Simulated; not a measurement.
Start of a relaxation of TiSe2 on TiSe2 on TiSe2 (TiSe2 octahedral (1T); facing atoms over hollows or bridges):

```
CELL_PARAMETERS angstrom
      3.48297     0.00000     0.00000
     -1.74149     3.01634     0.00000
      0.00000     0.00000    33.50000
ATOMIC_POSITIONS crystal
  Se 0.66667 0.33333 0.26866
  Ti 0.00000 0.00000 0.31493
  Se 0.33333 0.66667 0.36119
  Se 0.66667 0.33333 0.45373
  Ti 0.00000 0.00000 0.50000
  Se 0.33333 0.66667 0.54627
  Se 0.66667 0.33333 0.63881
  Ti 0.00000 0.00000 0.68507
  Se 0.33333 0.66667 0.73134
```

These are PBE+D3(BJ) (plane waves to 420 eV, PAW) values and carry that method's errors. Scalar-relativistic, without spin–orbit coupling; the runs are not spin-polarised. Its k-point mesh 15×15×1, Fermi–Dirac width 0.05 eV. A dipole correction is on.

Held fixed: the whole cell; free forces relaxed under 0.012 eV/Å.

**Question.** What does it relax into, and how much energy is released?

**Answer.** The energy falls by 0.048 eV, and the end has space group P-3m1, which the start had and the run cannot lower; the largest move of an atom within the cell is 0.290 Å (Se7).

```
CELL_PARAMETERS angstrom
      3.48297     0.00000     0.00000
     -1.74149     3.01634     0.00000
      0.00000     0.00000    33.50000
ATOMIC_POSITIONS crystal
  Se 0.66667 0.33333 0.27667
  Ti 0.00000 0.00000 0.32356
  Se 0.33333 0.66667 0.36984
  Se 0.66667 0.33333 0.45358
  Ti 0.00000 0.00000 0.50000
  Se 0.33333 0.66667 0.54642
  Se 0.66667 0.33333 0.63016
  Ti 0.00000 0.00000 0.67644
  Se 0.33333 0.66667 0.72333
```
